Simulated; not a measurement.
Related cells compared by their work function (top / bottom face where they differ).

Cell A: a stack of composition LiAg5F on the in-plane vectors of LiF (rock salt, Fm-3m) (100), but not a cut of that crystal, 7 atoms, square cell of 2.83 Å (8.0 Å²), symmetry P4mm, 11.1 Å thick under 16 Å of vacuum, so it may be strained; planes from bottom to top: Ag × 5 | LiF; a model cell; spin state with PBE: run without spin, k-point mesh 16×16×1.
```
Ag5LiF
1.0
    2.82787     0.00000     0.00000
    0.00000     2.82787     0.00000
    0.00000     0.00000    26.69872
Ag F Li
5 1 1
Direct
  0.00000   0.00000   0.29046
  0.50000   0.50000   0.36876
  0.00000   0.00000   0.44740
  0.50000   0.50000   0.52603
  0.00000   0.00000   0.60376
  0.00000   0.00000   0.70756
  0.50000   0.50000   0.70470
```

Cell B: a stack of composition Li2Ag5F2 on the in-plane vectors of LiF (rock salt, Fm-3m) (100), but not a cut of that crystal, 9 atoms, square cell of 2.83 Å (8.0 Å²), symmetry P4mm, 13.2 Å thick under 16 Å of vacuum, so it may be strained; planes from bottom to top: Ag × 5 | LiF × 2; a model cell; spin state with PBE: run without spin, k-point mesh 16×16×1.
```
CELL_PARAMETERS angstrom
      2.82787     0.00000     0.00000
      0.00000     2.82787     0.00000
      0.00000     0.00000    28.68577
ATOMIC_POSITIONS crystal
  Ag 0.00000 0.00000 0.26835
  Ag 0.50000 0.50000 0.34123
  Ag 0.00000 0.00000 0.41443
  Ag 0.50000 0.50000 0.48762
  Ag 0.00000 0.00000 0.55993
  F  0.00000 0.00000 0.65631
  Li 0.50000 0.50000 0.65722
  Li 0.00000 0.00000 0.72520
  F  0.50000 0.50000 0.72786
```

Plane-wave PAW calculations with the program, its PAW set soft_1, cutoff 420 eV, 500 eV for r2SCAN. The structures are at rest with PBE+D3(BJ), within the held lattices; other levels are single points on them. Neutral cells; Fermi-Dirac smearing of at most 0.10 eV in the solids, energies taken to zero width. The lattices are those relaxed with PBE+D3(BJ) or held as stated, so at other levels the solids can be strained, which adds to the spread. The structures are the rest points that the relaxations reached, not proven lowest. No correction for cell size. Spin-orbit coupling is left out. A dispersion term ran beside these levels; it doesn't touch the electrons. Vacuum level less Fermi level; the slabs are metallic.

**Question.** What does PBE give for the work function (top / bottom face where they differ) of each cell (eV)?

**Answer.** 
```tsv
system	PBE
A	3.61 / 4.26
B	3.45 / 4.26
```

With PBE the top face's value of A exceeds that of B by 0.16 eV.

**Question.** How do the other levels compare?

**Answer.** 
```json
[
 {"system": "A", "r2SCAN": "3.52 / 4.21"},
 {"system": "B", "r2SCAN": "3.34 / 4.21"}
]
```

With r2SCAN the top face's value of A exceeds that of B by 0.18 eV.
